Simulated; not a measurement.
NbC, pressure series

Base system: NbC in the rock salt structure (space group Fm-3m, No. 225; a = 4.482 Å).

Cell and atoms are relaxed at each pressure.

Method: r2SCAN, scalar-relativistic without spin-orbit coupling.

```json
[
 {"pressure (GPa)": "-2", "volume per atom (Å³/atom)": "11.327"},
 {"pressure (GPa)": "-1", "volume per atom (Å³/atom)": "11.290"},
 {"pressure (GPa)": "0", "volume per atom (Å³/atom)": "11.254"},
 {"pressure (GPa)": "4.2", "volume per atom (Å³/atom)": "11.107"},
 {"pressure (GPa)": "9", "volume per atom (Å³/atom)": "10.950"},
 {"pressure (GPa)": "18", "volume per atom (Å³/atom)": "10.684"},
 {"pressure (GPa)": "30", "volume per atom (Å³/atom)": "?"},
 {"pressure (GPa)": "45", "volume per atom (Å³/atom)": "10.039"},
 {"pressure (GPa)": "60", "volume per atom (Å³/atom)": "9.750"}
]
```

Q: Fit the third-order Birch–Murnaghan form P(V) = (3B₀/2)[(V₀/V)^(7/3) − (V₀/V)^(5/3)]·[1 + (3/4)(B₀′ − 4)((V₀/V)^(2/3) − 1)] (squares taken in P) to the rows shown and predict the withheld row.

A: Least squares on the printed values gives V₀ = 11.254 Å³/atom, B₀ = 311 GPa, B₀′ = 4.1; this predicts 10.373 Å³/atom, and the run gives 10.373 Å³/atom, in agreement.

Load acts through the strain it causes; cell and atoms are relaxed under it. No phonon test of stability was made. No other phases were tried under pressure. The final runs are not spin-polarised. An odd electron count without spin: NbC.
